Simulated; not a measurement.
## W: energy against volume

W (bcc, Im-3m, 15.691 Å³/atom at rest, cube axes along x, y and z) under an equal strain ε along all three axes. PBEsol in a plane-wave DFT program (PAW, default set), 420 eV, 29×29×29 Γ-centred mesh, Fermi-Dirac smearing 0.10 eV; ions are relaxed within the symmetry of each cell.

Here V stands for volume and E for E less E0.

| volume (Å³/atom) | E less E0 (meV/atom) | pressure (GPa) |
|---|---|---|
| 14.321 | ? | ? |
| 14.768 | 60.44 | 22.18 |
| 14.995 | 33.42 | 16.08 |
| 15.225 | 14.59 | 10.36 |
| 15.457 | 3.57 | 5.01 |
| 15.691 | 0.00 | 0.00 |
| 15.927 | 3.54 | -4.68 |
| 16.166 | 13.87 | -9.06 |
| 16.408 | 30.66 | -13.14 |
| 16.651 | 53.61 | -16.94 |

### Question
Fit E against V with the third-order Birch-Murnaghan form, a cubic in V^(-2/3), and predict the withheld value at V = 14.321.

### Answer
With u = V^(-2/3) - 0.160, the rows have u = 0.006132, 0.004451, 0.002790, 0.001157, -0.000449, -0.002029, -0.003590, -0.005132, -0.006642. Least squares gives E = 0.275 + 1225.7·u + 1396632·u² + 528347·u³. Residuals (row less fit): 0.012, -0.026, 0.012, 0.006, -0.006, 0.007, 0.020, -0.037, 0.017; standard error 0.025 (degrees of freedom: 5). Its minimum lies at u = -0.000439, so V0 = (0.159561)^(-3/2) = 15.69. There d²E/du² = 2792000 and d³E/du³ = 3170000, so B0 = (4/9) × 15.69^(-7/3) × 2792000 × 0.160218 = 323 GPa (the last factor turns the table's units into GPa). At the withheld row, u = 0.009571, so E = 0.275 + 1225.7 × 0.009571 + 1396632 × 0.009571² + 528347 × 0.009571³ = 140.407 meV/atom. The calculation gives 140.64 meV/atom, 0.233 meV/atom above the prediction (0.2 % of the calculated value). The row lies outside the fitted rows, so this is an extrapolation. From the scatter of the fitted rows alone, a prediction at this place has a standard error of 0.121 meV/atom, so the miss is 1.9 times that.

In a metal these values are sensitive to mesh and smearing; energies are taken to zero smearing, stresses follow the free energy. Other structures, which can take over under pressure, weren't tried. Rows are the converged runs of the series near zero and its far end; series whose fitted rows scatter by over a few per cent of the range, as at a crossing or softening among them, aren't shown in this form.
